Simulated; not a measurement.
```yaml
crystal:
  lattice:
    - [3.16816, 0.00000, 0.00000]
    - [-1.58408, 2.74371, 0.00000]
    - [0.00000, 0.00000, 6.83279]
  atoms:
    - { symbol: S, position: [0.66667, 0.33333, 0.27121] }
    - { symbol: W, position: [0.33333, 0.66667, 0.50000] }
    - { symbol: S, position: [0.66667, 0.33333, 0.72879] }
```

No spin polarisation.

Method: r2SCAN+rVV10, PAW, 500 eV (spin-orbit coupling left out). k-mesh 12×12×5 (Γ-centred); smearing 0.05 eV (Fermi–Dirac).

Question: Predict the gap character and band gap.

Answer: The gap character (in this cell's own zone, which can be folded) is indirect, A → k = (0.167, 0.167, 0) in the run's primitive reciprocal basis and the band gap comes out as 1.49 eV.

With W present, leaving out spin-orbit coupling can change the band edges. No phonon test of stability was made. The cell was made from WS₂ in the 2H-MoS2 type structure (space group P6_3/mmc, No. 194; layered, stacked along the Cartesian z axis) by this change: the layers are restacked (one layer a cell, next layer not shifted, start P-6m2; a/√3 is a third of the long diagonal of a hexagonal layer's cell, and shifts in brackets are in units of the in-plane vectors) and relaxed.
